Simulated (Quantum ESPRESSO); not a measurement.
The steps of a band-structure calculation for LaMg₂ (Cmcm, 6 atoms in the cell) with Quantum ESPRESSO.

Method: LDA (PZ), GBRV 1.5 ultrasoft (LDA) pseudopotentials (plane waves; Quantum ESPRESSO 7.5).

Step 1 (scf):

```fortran
&CONTROL
 calculation = 'scf',
 prefix = 'LaMg2',
 outdir = './out',
 pseudo_dir = './',
 tprnfor = .true.,
 tstress = .true.,
/
&SYSTEM
 ibrav = 9,
 celldm(1) = 19.09798796,
 celldm(2) = 0.6007349929,
 celldm(3) = 0.5480753437,
 nat = 6,
 ntyp = 2,
 ecutwfc = 40,
 ecutrho = 200,
 occupations = 'smearing',
 smearing = 'methfessel-paxton',
 degauss = 0.0147,
/
&ELECTRONS
 conv_thr = 1.0d-9,
 mixing_beta = 0.7,
/
ATOMIC_SPECIES
La   138.9055  la_lda_v1.uspp.F.UPF
Mg    24.3050  mg_lda_v1.4.uspp.F.UPF
ATOMIC_POSITIONS {bohr}
La   -9.54899398    2.07532016   -7.85035223
La   -9.54899398   -2.07532016   -2.61678408
Mg  -15.88589736    1.80662649   -7.85035223
Mg   -3.21209059   -1.80662649   -2.61678408
Mg  -15.88589736   -1.80662649   -2.61678408
Mg   -3.21209059    1.80662649   -7.85035223
K_POINTS {automatic}
3 3 3  0 0 0
```

Step 2 (bands):

```fortran
&CONTROL
 calculation = 'bands',
 prefix = 'LaMg2',
 outdir = './out',
 pseudo_dir = './',
 verbosity = 'high',
/
&SYSTEM
 ibrav = 9,
 celldm(1) = 19.09798796,
 celldm(2) = 0.6007349929,
 celldm(3) = 0.5480753437,
 nat = 6,
 ntyp = 2,
 ecutwfc = 40,
 ecutrho = 200,
 occupations = 'smearing',
 smearing = 'methfessel-paxton',
 degauss = 0.0147,
 nbnd = 40,
/
&ELECTRONS
 conv_thr = 1.0d-9,
 startingwfc = 'random',
 diago_thr_init = 1.0d-6,
 diagonalization = 'cg',
/
ATOMIC_SPECIES
La   138.9055  la_lda_v1.uspp.F.UPF
Mg    24.3050  mg_lda_v1.4.uspp.F.UPF
ATOMIC_POSITIONS {bohr}
La   -9.54899398    2.07532016   -7.85035223
La   -9.54899398   -2.07532016   -2.61678408
Mg  -15.88589736    1.80662649   -7.85035223
Mg   -3.21209059   -1.80662649   -2.61678408
Mg  -15.88589736   -1.80662649   -2.61678408
Mg   -3.21209059    1.80662649   -7.85035223
K_POINTS {crystal_b}
14
  0.00000000   0.00000000   0.00000000   7  ! G
  0.34022063   0.34022063   0.00000000   4  ! X
  0.00000000   0.50000000   0.00000000   6  ! S
  0.00000000   0.50000000   0.50000000   4  ! R
  0.34022063   0.34022063   0.50000000   7  ! A
  0.00000000   0.00000000   0.50000000   6  ! Z
  0.00000000   0.00000000   0.00000000   6  ! G
 -0.50000000   0.50000000   0.00000000   3  ! Y
 -0.34022063   0.65977937   0.00000000   6  ! X1
 -0.34022063   0.65977937   0.50000000   3  ! A1
 -0.50000000   0.50000000   0.50000000   6  ! T
 -0.50000000   0.50000000   0.00000000   1  ! Y
  0.00000000   0.00000000   0.50000000   6  ! Z
 -0.50000000   0.50000000   0.50000000   1  ! T
```

Step 3 (bands.x):

```fortran
&BANDS
 prefix = 'LaMg2',
 outdir = './out',
 filband = 'bands.dat',
 lsym = .false.,
/
```

Output of bands (abridged):

```
     Atomic positions and unit cell read from directory:
     ./out/LaMg2.save/
     G-vector sticks info
     --------------------
     sticks:   dense  smooth     PW     G-vecs:    dense   smooth      PW
     Sum        1739    1401    405                54757    39235    6099

     bravais-lattice index     =            9
     lattice parameter (alat)  =      19.0980  a.u.
     unit-cell volume          =    1146.7165 (a.u.)^3
   [... lines left out ...]

     Smooth grid:    39235 G-vectors     FFT dimensions: (  45,  45,  48)

     The potential is recalculated from file :
     ./out/LaMg2.save/charge-density

     negative rho (up, down):  1.230E-01 0.000E+00

     Band Structure Calculation
     CG style diagonalization

     ethr =  1.00E-06,  avg # of iterations = 44.8

     End of band structure calculation

          k = 0.0000 0.0000 0.0000 (  4917 PWs)   bands (ev):

   -67.5571 -67.5563 -67.5563 -67.5562 -35.0012 -34.9990 -34.9955 -34.9946
   -34.9936 -34.9916 -34.9891 -34.9879 -34.9871 -34.9868 -34.9846 -34.9829
   -25.6013 -25.4749  -9.5422  -9.3683  -9.2905  -9.1407  -8.9548  -8.8499
     2.0283   4.9365   5.6453   5.9032   6.6271   6.7265   7.6556   7.7299
     7.9491   8.2087   8.5371   8.8299   8.9645   9.0579   9.1594   9.2041

          k = 0.0000 0.1618 0.0000 (  4919 PWs)   bands (ev):

   -67.5571 -67.5563 -67.5563 -67.5561 -35.0012 -34.9990 -34.9956 -34.9946
   -34.9935 -34.9914 -34.9889 -34.9883 -34.9872 -34.9864 -34.9847 -34.9829
   -25.6010 -25.4752  -9.5401  -9.3646  -9.2903  -9.1416  -8.9607  -8.8523
     2.0771   4.9787   5.4549   5.9481   6.7573   6.8296   7.6536   7.7221
     7.9681   8.1528   8.4014   8.6433   9.0452   9.0942   9.1250   9.1654

   [... 64 blocks of this kind left out ...]
```

Output of bands.x (abridged):

```
     Reading xml data from directory:

     ./out/LaMg2.save/

     G-vector sticks info
     --------------------
     sticks:   dense  smooth     PW     G-vecs:    dense   smooth      PW
     Sum        1739    1401    405                54757    39235    6099

     negative rho (up, down):  1.230E-01 0.000E+00
     Reading collected, re-writing distributed wavefunctions
     high-symmetry point:  0.0000 0.0000 0.0000   x coordinate   0.0000
     high-symmetry point:  0.0000 1.1327 0.0000   x coordinate   1.1327
     high-symmetry point: -0.5000 0.8323 0.0000   x coordinate   1.7160
     high-symmetry point: -0.5000 0.8323 0.9123   x coordinate   2.6282
     high-symmetry point:  0.0000 1.1327 0.9123   x coordinate   3.2115
     high-symmetry point:  0.0000 0.0000 0.9123   x coordinate   4.3442
   [... 3 lines left out ...]
     high-symmetry point: -1.0000 0.5319 0.9123   x coordinate   7.7007
     high-symmetry point: -1.0000 0.0000 0.9123   x coordinate   8.2327
     high-symmetry point: -1.0000 0.0000 0.0000   x coordinate   9.1450
     high-symmetry point:  0.0000 0.0000 0.9123   x coordinate   9.1450
     high-symmetry point: -1.0000 0.0000 0.9123   x coordinate  10.1450

     Plottable bands (eV) written to file bands.dat.gnu
     Bands written to file bands.dat

   JOB DONE.
```

The starting cell comes from a database of computed structures (which also holds hypothetical and non-ambient phases and stackings), without a prior relaxation at this level.
